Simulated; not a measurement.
Consider CdTe in the wurtzite structure (space group P6_3mc, No. 186; a = 4.675 Å, c = 7.666 Å; a cell from a computed database, its experimental status unchecked). Axes: x lies along a and z along c of the hexagonal cell.

Structures relaxed with PBE, no spin-orbit coupling, earlier PAW set.

Base:

Simulated powder pattern, Mo Kα, λ = 0.71073 Å (kinematic, ideal powder, no thermal factors, no anomalous dispersion; the 14 strongest lines at most, above 2 %, up to 2θ = 40°):

| 2θ (°) | I/Imax (%) | hkl |
|---|---|---|
| 10.07 | 97 | (100) |
| 10.64 | 56 | (002) |
| 11.39 | 64 | (101) |
| 14.67 | 38 | (102) |
| 17.49 | 97 | (110) |
| 18.93 | 100 | (103) |
| 20.22 | 16 | (200) |
| 20.51 | 62 | (112) |
| 25.88 | 41 | (203) |
| 28.70 | 29 | (105) |
| 30.53 | 19 | (300) |
| 31.41 | 44 | (213) |
| 33.81 | 17 | (205) |
| 38.31 | 23 | (215) |

It is then changed as follows: the symmetric strain tensor [0.0228 -0.0059 0.0022; -0.0059 0.0179 0.0081; 0.0022 0.0081 -0.0019], atoms relaxed at fixed cell.

After the change:

Simulated powder pattern, Mo Kα, λ = 0.71073 Å (kinematic, ideal powder, no thermal factors, no anomalous dispersion; the 14 strongest lines at most, above 2 %, up to 2θ = 40°):

| 2θ (°) | I/Imax (%) | hkl |
|---|---|---|
| 9.81 | 49 | (1 -1 0) |
| 9.90 | 100 | (100) |
| 10.66 | 86 | (002) |
| 11.19 | 31 | (1 -1 1) |
| 11.31 | 31 | (0 1 -1) |
| 14.48 | 20 | (102) |
| 17.07 | 50 | (1 -2 0) |
| 17.10 | 50 | (2 -1 0) |
| 17.25 | 49 | (110) |
| 18.73 | 24 | (013) |
| 18.78 | 48 | (-1 1 3) |
| 18.85 | 24 | (1 -1 3) |
| 18.97 | 24 | (1 0 -3) |
| 19.00 | 24 | (0 1 -3) |

The indices refer to the base's conventional cell; one index is shown for lines that coincide. The space group is now P1 (No. 1).

Whether these cells are dynamically stable was not tested. This is not the structure that CdTe has at room temperature and ambient pressure.
